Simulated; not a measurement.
ZnSe: Pb on a Se site, symmetric start

Start from a 16-atom supercell of ZnSe in the zinc blende structure (space group F-43m, No. 216; a = 5.733 Å) at its relaxed geometry.

One thing is altered: a neutral Pb on a Se site, symmetric start, atoms relaxed at fixed cell.

Method: Kohn–Sham DFT with the PBE functional, run with PAW and 420 eV plane waves, spin-orbit coupling left out. k-mesh 4×4×4 (Γ-centred); smearing 0.01 eV (Fermi–Dirac).

```yaml
pressure: 2.4 GPa (base 0.0 GPa)
energy_gained_by_relaxation: 0.34 eV
mean_distance_from_the_defect_site_to_its_nearest_host_atoms: 2.62 Å (base 2.48 Å)
```

Final structure:

```
CELL_PARAMETERS angstrom
      0.00000     5.73301     5.73301
      5.73301     0.00000     5.73301
      5.73301     5.73301     0.00000
ATOMIC_POSITIONS crystal
  Pb 0.37500 0.37500 0.37500
  Se 0.37345 0.37345 0.87655
  Se 0.37345 0.87655 0.37345
  Se 0.37345 0.87655 0.87655
  Se 0.87655 0.37345 0.37345
  Se 0.87655 0.37345 0.87655
  Se 0.87655 0.87655 0.37345
  Se 0.87500 0.87500 0.87500
  Zn 0.99946 0.99946 0.99946
  Zn 0.99946 0.99946 0.50163
  Zn 0.99946 0.50163 0.99946
  Zn 0.97911 0.50696 0.50696
  Zn 0.50163 0.99946 0.99946
  Zn 0.50696 0.97911 0.50696
  Zn 0.50696 0.50696 0.97911
  Zn 0.50696 0.50696 0.50696
```

Other magnetic orders, which the real material may have, were not ruled out. The cell is small, so the values are those of an ordered compound at a high defect concentration; dilute-limit values will differ. A case with no gap was solved on a k-mesh chosen for an insulator, which is coarse for it. The defect started on the symmetric site and kept its symmetry, so it may sit on a saddle. The defect cell is spin-polarised and ends with 0.3 μB, a fractional moment that hangs on the mesh and smearing.
